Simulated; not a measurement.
# MoSi2: response to strain

The reference is MoSi$_{2}$ (space group I4/mmm, No. 139; relaxed with 0.1 eV smearing).

```
CELL_PARAMETERS angstrom
     -1.60843     1.60843     3.93738
      1.60843    -1.60843     3.93738
      1.60843     1.60843    -3.93738
ATOMIC_POSITIONS crystal
  Mo 0.00000 0.00000 0.00000
  Si 0.33507 0.33507 0.00000
  Si 0.66493 0.66493 0.00000
```

Cartesian axes are those of the cell as printed.

Strains are applied to the cell and any free atomic positions relax; under biaxial strain the out-of-plane vector relaxes too; under stress the whole cell relaxes.

Method: PBE, PAW, cutoff 420 eV, spin-orbit coupling left out, earlier PAW set.

Notes on the quantities. energy relative to the base: free energy F.

| variant | energy relative to the base | volume per atom | space group |
|---|---|---|---|
| base | 0 meV/atom | 13.58 Å³ | I4/mmm (No. 139) |
| biaxial strain +2.18 %, plane normal [001], relaxed out of plane | ___ | 14.08 Å³ | I4/mmm (No. 139) |
| isotropic strain −5.83 % | +0.327 eV/atom | 11.34 Å³ | I4/mmm (No. 139) |
| uniaxial strain ε_yy = −1.24 % | +2.6 meV/atom | 13.41 Å³ | Immm (No. 71) |
| uniaxial stress, 1 GPa compression along x | +0.1 meV/atom | ___ | Immm (No. 71) |
| uniaxial stress, 0.5 GPa compression along z | 0.0 meV/atom | 13.57 Å³ | I4/mmm (No. 139) |

Question: What belongs in the blanks?

Answer: 
- biaxial strain +2.18 %, plane normal [001], relaxed out of plane, energy relative to the base: +18 meV/atom
- uniaxial stress, 1 GPa compression along x, volume per atom: 13.56 Å³

Beyond what the load breaks, stability against distortions was not tested. The final runs are not spin-polarised.
